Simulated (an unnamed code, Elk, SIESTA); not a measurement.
# BaF2 (Fm-3m, 3 atoms in the cell) computed with different codes at matched settings

Self-consistent single point.

```
BaF2
1.0
    0.00000     3.03660     3.03660
    3.03660     0.00000     3.03660
    3.03660     3.03660     0.00000
Ba F
1 2
Direct
  0.00000   0.00000   0.00000
  0.25000   0.25000   0.25000
  0.75000   0.75000   0.75000
```

Shared settings, as the unnamed code writes them: kpoints.mp_grid.grid = 8 8 8; magnetization.spin_orbit = true; scf.occupations.method = fermi_dirac; scf.occupations.width = 0.0037 Ry. Potentials and cutoffs stand in the table.

```tsv
code	model	pressure (GPa)	gap on the mesh (eV)	cutoff
Elk	PBE, spin-orbit coupling in second variation, all-electron FP-LAPW, Elk's shipped species files, APW+lo basis with extra local orbitals	–	7.091	rgkmax 8
unnamed code	PBE with spin-orbit coupling, PAW files	5.54	7.085	30.9 Ry
SIESTA	GGA PBE with spin-orbit coupling, numerical atomic orbitals TZP, PseudoDojo PBE fully relativistic norm-conserving potentials (rewritten from UPF to PSML)	–	6.537	grid 350 Ry
```

A dash marks a value that a program does not give, or that is left out as unsure.

Gaps are read on the mesh.

The spread over the programs that give each value: gap on the mesh within 0.554 eV.

SIESTA uses small atom-centred bases, whose incompleteness enters pressures, forces and empty levels differently from a plane-wave cutoff. Elk treats all electrons, but the usual bases taken here (sphere radii, linearisation, local orbitals, empty states) were not tested for convergence, so the values are no reference for the others.

The starting cell comes from a database of computed structures (which also holds hypothetical and non-ambient phases and stackings), without a prior relaxation at this level. Its lattice was rescaled by a random factor within 2.5 % of one.

Keys are those of the unnamed code.
